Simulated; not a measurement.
## PtGe: response to strain

Base system: PtGe (space group Pnma, No. 62; a = 5.819 Å, b = 3.757 Å, c = 6.175 Å). Axes: x, y, z lie along a, b, c of the conventional cell.

Strains are applied to the cell and any free atomic positions relax; under biaxial strain the out-of-plane vector relaxes too.

Calculations: PBE (PAW; 420 eV plane waves; without spin-orbit coupling).

Notes on the quantities. energy relative to the base: free energy F.

| case | energy relative to the base | space group | shortest interatomic distance |
|---|---|---|---|
| base | 0 meV/atom | Pnma (No. 62) | 4.740 bohr |
| biaxial strain −0.64 %, plane normal [001], relaxed out of plane | – | Pnma (No. 62) | (withheld) |
| biaxial strain +0.19 %, plane normal [001], relaxed out of plane | – | Pnma (No. 62) | 4.742 bohr |
| isotropic strain −5.77 % | +0.294 eV/atom | Pnma (No. 62) | 4.603 bohr |
| isotropic strain −1.07 % | +8.1 meV/atom | Pnma (No. 62) | 4.719 bohr |
| isotropic strain −0.96 % | +6.5 meV/atom | Pnma (No. 62) | 4.721 bohr |
| isotropic strain +0.91 % | (withheld) | Pnma (No. 62) | 4.755 bohr |
| tensor shear ε_xy = −0.53 % | +0.3 meV/atom | P2_1/c (No. 14) | 4.740 bohr |
| tensor shear ε_yz = −2.11 % | (withheld) | P2_1/c (No. 14) | 4.741 bohr |

Question: What belongs in the blanks?

Answer: 
- biaxial strain −0.64 %, plane normal [001], relaxed out of plane, shortest interatomic distance: 4.734 bohr
- isotropic strain +0.91 %, energy relative to the base: +5.3 meV/atom
- tensor shear ε_yz = −2.11 %, energy relative to the base: +6.3 meV/atom

Without a gap, meshes like the base's 8×12×8 leave anisotropic stresses uncertain by several tenths of a GPa, and small strain energies with them. Stability against distortions was not tested. The final runs are not spin-polarised.
